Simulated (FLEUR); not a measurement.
# Several settings converged on SrF2 (I4mm, 3 atoms in the cell)

```
SrF2
1.0
    0.00000     2.88550     2.88550
    2.88550     0.00000     2.88550
    2.88550     2.88550     0.00000
Sr F
1 2
Direct
  0.00866   0.00866   0.99134
  0.25000   0.25000   0.25000
  0.75000   0.75000   0.75000
```

Base method: PBE, all-electron FLAPW (FLEUR), scalar-relativistic valence.

Base settings: Kmax = 3.9 1/bohr; GmaxXC = 15.6 1/bohr; xcFunctional = pbe; jspins = 1; l_soc = F; mode = hist; fermiSmearingEnergy = 0.00073499 Htr; mesh (inpgen div1-3) = 3 3 3; inpgen gamma flag = false; Gmax = 15.6 1/bohr.

Core times come from one kind of shared machine, to one figure; runs under 30 s give none.

**The k-point mesh**

Moved along: kpt_gamma.

Only quantities that move along the ladder and can be compared are tabulated.

```tsv
kpt_div	free energy less the last step's (meV/atom)	largest difference of a force vector from the last step's (eV/Å)	gap on the mesh (eV)	core time / last (rough)
2 2 2	-1.70	0.008	7.112	–
3 3 3	-4.23	0.002	7.280	0.04
5 5 5	-1.81	0.001	7.228	0.07
7 7 7	-1.02	0.001	7.201	0.09
9 9 9	1.02	0.000	7.192	0.2
10 10 10	0.30	0.000	7.142	0.2
13 13 13	0.12	0.000	7.183	0.5
16 16 16	0.39	0.000	7.142	0.5
19 19 19	0.00	0.000	7.179	1
```

Coarsest kpt_div that holds the forces within 0.005 eV/Å of the last step, with all finer ones: 3 3 3, at about 0.04 of the last step's time; the step before is off by 0.008 eV/Å.

Coarsest kpt_div that holds the free energy within 2 meV/atom of the last step, with all finer ones: 5 5 5, at about 0.07 of the last step's time; the step before is off by 4.2 meV/atom.

The gap on the mesh jumps up and down from mesh to mesh; it is no smooth measure of convergence.

**The width of Fermi-Dirac smearing**

The mesh stays at the base's, so the ladder's end is converged at best in this setting alone.

Only quantities that move along the ladder and can be compared are tabulated; the gap is left out on so coarse a mesh.

| fermiSmearingEnergy | free energy less the last step's (meV/atom) |
|---|---|
| 0.0367493 Htr | -34.99 |
| 0.0183747 Htr | -0.13 |
| 0.00734986 Htr | 0.00 |
| 0.00367493 Htr | 0.00 |

Widest fermiSmearingEnergy that holds the free energy within 0.5 meV/atom of the last step, with all finer ones: 0.0183747 Htr; the step before is off by 35 meV/atom.

On the base run: the starting cell has typed, rounded lattice constants, without a prior relaxation at this level. Its lattice was rescaled by up to half a per cent. One atom was moved a little off its site on purpose. Values depend on the basis (sphere radii, cutoffs, local orbitals), which need not be converged. Another mesh or the band path of this cell gives a smaller gap, so this value is not converged in the mesh.
